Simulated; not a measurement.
The parent structure is MoP (space group P-6m2, No. 187; a = 3.2063 Å, c = 3.1738 Å).

Levels (PAW): PBEsol (420 eV, no spin-orbit coupling); r2SCAN (500 eV, spin-orbit coupling left out).

The geometry is relaxed with PBEsol.

```
Quantity           Value
---------------  -------
PBEsol pressure  0.0 GPa
```

Problem. How does going to r2SCAN change the pressure?

Solution. The pressure goes from zero to 4.7 GPa.

Single points use the geometry relaxed with PBEsol. Their cutoffs differ, which shifts pressures a little. No phonon test of stability was made. All final runs are without spin polarisation. An odd electron count without spin: MoP.
